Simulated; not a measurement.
A structure of (Ge)1/(Sn)5 zinc blende (001) superlattice on Ge off equilibrium:

```
CELL_PARAMETERS angstrom
      4.07765     0.00000     0.00000
      0.00000     4.07765     0.00000
      0.00000     0.00000    21.02831
ATOMIC_POSITIONS crystal
  Ge 0.00000 0.00000 0.00000
  Ge 0.50000 0.00000 0.06837
  Sn 0.50000 0.50000 0.14571
  Sn 0.00000 0.50000 0.23204
  Sn 0.00000 0.00000 0.31837
  Sn 0.50000 0.00000 0.40469
  Sn 0.50000 0.50000 0.49102
  Sn 0.00000 0.50000 0.57735
  Sn 0.00000 0.00000 0.66367
  Sn 0.50000 0.00000 0.75000
  Sn 0.50000 0.50000 0.83633
  Sn 0.00000 0.50000 0.92265
```

The numbers are results of PBE (plane waves to 420 eV, PAW), not measurements. Spin–orbit coupling is left out. Its k-point mesh 8×8×2, Fermi–Dirac width 0.01 eV.

**Question.** What forces act on the atoms (eV/Å, in the order given), and what is the pressure?

**Answer.** 
```
atom     Fx     Fy      Fz
----  -----  -----  ------
Ge1   0.000  0.000   0.249
Ge2   0.000  0.000  -0.249
Sn3   0.000  0.000  -0.263
Sn4   0.000  0.000   0.022
Sn5   0.000  0.000  -0.041
Sn6   0.000  0.000  -0.017
Sn7   0.000  0.000   0.002
Sn8   0.000  0.000  -0.002
Sn9   0.000  0.000   0.017
Sn10  0.000  0.000   0.041
Sn11  0.000  0.000  -0.022
Sn12  0.000  0.000   0.263
```

Pressure: 9.27 GPa.
